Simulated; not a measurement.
SiS2: pressure 0.3 GPa

Consider SiS₂ (space group I-42d, No. 122; a = 5.556 Å, c = 8.694 Å).

One thing is altered: cell and atoms relaxed at a pressure of 0.3 GPa.

Computed with r2SCAN (PAW, scalar-relativistic without spin-orbit coupling), earlier PAW set. Γ-centred 8×8×8 mesh, Fermi–Dirac width 0.05 eV.

The density grows by 0.023 g/cm³ (2.28 g/cm³ → 2.31 g/cm³) and the lattice parameter a shrinks by 0.055 bohr to 10.444 bohr. The c/a ratio grows by 0.009 to 1.574 and the shortest interatomic distance stays essentially unchanged (4.041 bohr against 4.038 bohr). The enthalpy H = E + PV relative to the base's energy is +0.04 eV/atom and the band gap decreases by 0.05 eV (3.54 eV → 3.49 eV). The gap stays indirect, S₀ → Γ (S and S₀ are equivalent by symmetry), and the smallest direct gap falls by 0.05 eV, from 3.70 eV to 3.65 eV. The width of the top valence band is nearly the same (0.63 eV against 0.62 eV) and the electron mass goes from 0.38 mₑ along c, 0.61 mₑ across (at Γ) to 0.38 mₑ along c, 0.60 mₑ across (at Γ).

Final structure:

```
CELL_PARAMETERS angstrom
     -2.76345     2.76345     4.34845
      2.76345    -2.76345     4.34845
      2.76345     2.76345    -4.34845
ATOMIC_POSITIONS crystal
  Si 0.75000 0.25000 0.50000
  Si 0.00000 0.00000 0.00000
  S  0.09467 0.12500 0.46967
  S  0.87500 0.34467 0.96967
  S  0.65533 0.62500 0.53033
  S  0.37500 0.90533 0.03033
```

Load acts through the strain it causes; cell and atoms are relaxed under it. Masses are band curvatures over ±0.01 Å⁻¹ around the edge. Whether these cells are dynamically stable was not tested.
